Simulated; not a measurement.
```
CELL_PARAMETERS angstrom
      2.73894     0.00000     0.00000
     -1.36947     2.37199     0.00000
      0.00000     0.00000    17.88604
ATOMIC_POSITIONS crystal
  Ir 0.00000 0.00000 0.00065
  Ir 0.66667 0.33333 0.12536
  Ir 0.33333 0.66667 0.24995
  Ir 0.00000 0.00000 0.37503
  Ir 0.66667 0.33333 0.49997
  Ir 0.33333 0.66667 0.62505
  Ir 0.00000 0.00000 0.74964
  Ir 0.66667 0.33333 0.87435
```

The numbers are results of PBE (plane waves to 420 eV, PAW), not measurements. No spin–orbit coupling. Its k-point mesh 27×27×6, Fermi–Dirac width 0.1 eV.

### Question
Which polytype is this, and how does it compare with the cubic form?

### Answer
Ir 8H (hcccccch), stacking ACBACBAC, hexagonality 25 %, space group P-3m1 (a stacking that need not occur in nature); +18 meV/atom against 3C, layer spacing over a = 0.8163 (ideal 0.8165).
